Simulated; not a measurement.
Start from a 20-atom supercell of BaTiO$_{3}$ in the cubic perovskite structure (space group Pm-3m, No. 221) at its relaxed geometry.

```
CELL_PARAMETERS angstrom
      3.97019    -3.97019    -3.97019
     -3.97019     3.97019    -3.97019
      3.97019     3.97019     3.97019
ATOMIC_POSITIONS crystal
  Ba 0.50000 0.50000 0.00000
  Ba 0.00000 0.00000 0.00000
  Ba 0.00000 0.50000 0.50000
  Ba 0.50000 0.00000 0.50000
  Ti 0.50000 0.50000 0.50000
  Ti 0.00000 0.00000 0.50000
  Ti 0.00000 0.50000 0.00000
  Ti 0.50000 0.00000 0.00000
  O  0.25000 0.50000 0.25000
  O  0.75000 0.00000 0.25000
  O  0.75000 0.50000 0.75000
  O  0.25000 0.00000 0.75000
  O  0.75000 0.75000 0.50000
  O  0.25000 0.25000 0.50000
  O  0.25000 0.75000 0.00000
  O  0.75000 0.25000 0.00000
  O  0.50000 0.25000 0.25000
  O  0.00000 0.75000 0.25000
  O  0.00000 0.25000 0.75000
  O  0.50000 0.75000 0.75000
```

The values are results of an electronic-structure code, PBEsol, PAW, cutoff 420 eV, no spin-orbit coupling, earlier PAW set, not measurements.

Base values:

* **Gap of the supercell**: 1.82 eV
* **Pressure**: 0.0 GPa
* **Mean distance from the defect site to its nearest host atoms**: 1.99 Å

The change: one Ti atom is replaced by Hf, atoms relaxed at fixed cell, starting from a slightly rattled geometry.

**Question.** What does the calculation give for the total moment of the cell, gap of the supercell, pressure, largest displacement of a host atom from its site in the perfect cell and mean distance from the defect site to its nearest host atoms after the change?

**Answer.** The total moment of the cell is 0.0 μB; the gap of the supercell goes up by 0.62 eV (1.82 eV → 2.44 eV); the pressure goes from zero to 7.9 GPa; the largest displacement of a host atom from its site in the perfect cell comes out as 0.12 Å; the mean distance from the defect site to its nearest host atoms grows by 0.06 Å to 2.05 Å.

In so small a cell the defect repeats every few ångströms: this is an ordered compound, not a dilute defect. With Hf present, leaving out spin-orbit coupling can change the band edges. Spin-polarised in the final run: Hf on a Ti site; the other runs are not. The host was held cubic, while the cell with Hf relaxed from its rattled start into a polar structure (R3m), with Ti atoms off-centre too. The changes in gap, pressure and positions therefore mix the effect of Hf with that of the host's own polar instability. The defect cell is spin-polarised and ends with 0.0 μB. This is not the structure that BaTiO3 has at room temperature and ambient pressure.
